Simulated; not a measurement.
GaSe (P-6m2, No. 187), treated with PBEsol (plane waves, PAW).

Settings: plane-wave cutoff 520 eV, 12×12×2 k mesh (along the axes of the cell as run), Fermi–Dirac smearing 0.01 eV, scalar-relativistic PAW data made under PBE.

Cell (relaxed at this level):

```
CELL_PARAMETERS angstrom
      3.74687     0.00000     0.00000
     -1.87343     3.24488     0.00000
      0.00000     0.00000    16.34030
ATOMIC_POSITIONS crystal
  Ga 0.00000 0.00000 0.07443
  Ga 0.00000 0.00000 0.92557
  Ga 0.66667 0.33333 0.42557
  Ga 0.66667 0.33333 0.57443
  Se 0.66667 0.33333 0.85385
  Se 0.66667 0.33333 0.14615
  Se 0.33333 0.66667 0.64616
  Se 0.33333 0.66667 0.35384
```

Task: Estimate the band gap that the calculation returns.

Result: 
band gap: 1.03 eV (direct)

Note: the cell has widely spaced layers and the level no dispersion term, so their spacing and the moduli can rest on weak binding.

Spin–orbit coupling is not included.

Computed values are for the static lattice.

Computing time: very roughly 3 core-minutes.
